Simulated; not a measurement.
Migration barriers: K vacancy in K2GeF6 (P-3m1), charge state -1

System: K vacancy in K2GeF6 (P-3m1) (charge state -1). All values below come from PBE, PAW (plane waves to 420 eV).

Settings: 72 host sites, the relaxed PBE lattice, the Γ point alone, smearing 0.01 eV, spin-restricted, no image-charge correction. Static, classical nuclei. The charge state is imposed; whether it is stable for some Fermi level was not computed. Forms of the defect that were not tried may lie lower.

Barriers: single points on a 2×2×2 k-point mesh shifted by half a step along c at the bands' geometries.

```tsv
Route	Start site over the lowest site run (eV)	Hop (Å)	Forward barrier (eV)	Backward barrier (eV)	Neighbours at the start	Neighbours at the saddle	Saddle order	Forward, on the band's own sampling (eV)
one K atom jumps into the vacancy from a nearby K site	0.00	3.96	1.18	1.18	2 F at 2.79, F at 2.81, 2 F at 2.90, 2 F at 2.94, 2 F at 2.99, 2 F at 3.01, F at 3.45; 2 Ge at 3.56 Å	2 F at 2.40, 2 F at 2.45 Å	inconclusive, on a symmetry element	1.17
```

Paths come from nudged elastic bands with a climbing image.  A band can be held on a symmetry element, so unchecked saddle points there may be too high. A further band (one K atom jumps into the vacancy from a nearby K site, 3.24 Å) gave 0.35 eV forward on its own sampling, 0.35 eV above the lowest site run, but much of the cell moves along it, so it is not taken as a result.
